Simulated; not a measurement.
GaN (wurtzite), pyramidal I {10-11} plane, cut in the gap of 1.12 Å between Ga and N layers, slip along 1/3<11-20>. One fault in a tilted periodic cell of 24 layers (14.766 Å high, held); atoms relax along the normal alone, which with the held height raises the peaks somewhat. Slip vector 3.218 Å long. k-points: Γ-centred 8×5×2 mesh; occupations: Fermi-Dirac, 0.050 eV; spin polarisation not allowed. Scalar-relativistic, no spin-orbit coupling.

Q: What is the computed shape of the fault-energy line (peak, inner minima, steepest slope) (PBE)?

A: 
highest fault energy on the line: 2660 mJ/m² at 0.50 of the slip
inner minima (faults that can rest on this line): none on the points computed
steepest rise (ideal shear stress of rigid slip, from neighbouring points): 24 GPa
pressure of the held cell at the peak: 3.82 GPa
(fraction of slip, γ (mJ/m²)): (0.000, 0); (0.083, 338); (0.167, 980); (0.250, 1605); (0.333, 2141); (0.417, 2523); (0.500, 2664); (0.583, 2523); (0.667, 2141); (0.750, 1605); (0.833, 980); (0.917, 339)
